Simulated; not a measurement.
## Several settings converged on Ca₃AsN (Pm-3m, 5 atoms in the cell)

```xyz
5
Lattice="4.7747 0.0000 0.0000 0.0000 4.7747 0.0000 0.0000 0.0000 4.7747" Properties=species:S:1:pos:R:3 pbc="T T T"
Ca     2.3873     2.3873     0.0000
Ca     0.0000     2.3873     2.3873
Ca     2.3873     0.0000     2.3873
As     0.0000     0.0000     0.0000
N      2.3873     2.3873     2.3873
```

Base method: LDA (PW92), default PAW files made with PBE (plane waves).

Base settings: basis.ecutwfc = 420 eV; kpoints.mp_grid.grid = 5 5 5; hamiltonian.xc = lda; hamiltonian.pseudopotentials = {kind: paw} (the program's default PAW files); scf.occupations.method = fermi_dirac; scf.occupations.width = 0.05 eV.

Core times come from one kind of shared machine, to one figure; runs under 30 s give none.

**Zone-centre phonons against the cutoff**

In this ladder: scf.occupations.method = fixed; scf.occupations.width = default; phonons.method = dfpt; phonons.dielectric = true; phonons.rigid_motions = translations.

The mesh stays at the base's, so the ladder's end is converged at best in this setting alone.

Frequencies are those of the unrelaxed cell, without the LO-TO term of polar crystals. A negative value stands for an imaginary frequency; here it appears only at the coarsest cutoff.

Only quantities that move along the ladder and can be compared are tabulated.

ε∞ and Born charges come from denser meshes that the program picks itself.

```tsv
basis.ecutwfc	highest zone-centre frequency (cm⁻¹)	lowest optical frequency (cm⁻¹)	largest Born charge (mean of the diagonal) (e)	mean ε∞	core time / last (rough)
210 eV	263.8	-36.1	4.160	9.887	0.3
250 eV	337.8	49.6	4.169	9.889	0.4
295 eV	333.7	71.9	4.215	9.898	0.5
420 eV	320.1	66.9	4.225	9.909	0.5
630 eV	320.2	66.8	4.225	9.910	1
```

Coarsest basis.ecutwfc that holds the mean ε∞ within 0.01 of the last step, with all finer ones: 420 eV; the step before is off by 0.012.

Coarsest basis.ecutwfc that holds the lowest optical frequency within 10 cm⁻¹ of the last step, with all finer ones: 295 eV; the step before is off by 17 cm⁻¹.

Coarsest basis.ecutwfc that holds the largest Born charge (mean of the diagonal) within 0.005 e of the last step, with all finer ones: 420 eV; the step before is off by 0.010 e.

**The force threshold of a relaxation**

On Ca3AsN (P4mm, 5 atoms in the cell): one atom moved by 0.15 angstrom.

In this ladder: relax = atoms.

The mesh stays at the base's, so the ladder's end is converged at best in this setting alone.

Only quantities that move along the ladder and can be compared are tabulated.

| relax.f_tol | largest force left (eV/Å) | relaxation steps |
|---|---|---|
| 0.2 eV/Å | 0.0113 | 4 |
| 0.05 eV/Å | 0.0115 | 5 |
| 0.02 eV/Å | 0.0061 | 5 |
| 0.001 eV/Å | 0.0006 | 7 |

The threshold is an upper bound on the largest force left, so this force has no converged value other than zero.

**The dielectric constant against shifted meshes**

In this ladder: scf.occupations.method = fixed; scf.occupations.width = default; kpoints.mp_grid.shift = 0.5 0.5 0.5; dielectric = true; dielectric.field_mesh = kpoints.

Only quantities that move along the ladder and can be compared are tabulated.

| kpoints.mp_grid.grid | largest Born charge (mean of the diagonal) (e) | mean ε∞ |
|---|---|---|
| 2 2 2 | 3.947 | 7.609 |
| 4 4 4 | 4.214 | 9.211 |
| 6 6 6 | 4.224 | 9.635 |
| 13 13 13 | 4.226 | 9.907 |

Coarsest kpoints.mp_grid.grid that holds the largest Born charge (mean of the diagonal) within 0.02 e of the last step, with all finer ones: 4 4 4; the step before is off by 0.28 e.

Coarsest kpoints.mp_grid.grid that holds the mean ε∞ within 0.5 : not settled: the last two steps still differ by 0.27 , over half the tolerance, so the ladder does not show it.

The dielectric constant is not shown to be converged to 2 % within this ladder.

On the base run: the starting cell comes from a database of computed structures (which also holds hypothetical and non-ambient phases and stackings), without a prior relaxation at this level. Its lattice was rescaled by up to half a per cent. In the base run, with a pressure of about -5 GPa the cell is away from its equilibrium volume at this level.

Keys are those of the program.
